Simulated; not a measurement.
# A computed series for MgSe: response to strain

Take MgSe in the wurtzite structure (space group P6_3mc, No. 186; a = 4.2228 Å, c = 6.8153 Å; a cell from a computed database, its experimental status unchecked) as the base. Axes: x lies along a and z along c of the hexagonal cell.

Strains are applied to the cell and any free atomic positions relax.

Level of theory: plane-wave PAW DFT at the r2SCAN level (unnamed code 500 eV), no SOC, earlier PAW set.

Candidates:
(a) uniaxial strain ε_zz = −0.65 %
(b) isotropic strain −4.66 %
(c) isotropic strain −1.58 %

Base values:

The band gap is 3.35 eV.

**Question.** Order them by band gap, highest first.

**Answer.** (b) isotropic strain −4.66 % (4.06 eV), (c) isotropic strain −1.58 % (3.58 eV), (a) uniaxial strain ε_zz = −0.65 % (3.36 eV)

Gaps are read on the SCF mesh and a high-symmetry path. Stability against distortions was not tested. This is not the structure that MgSe has at room temperature and ambient pressure.
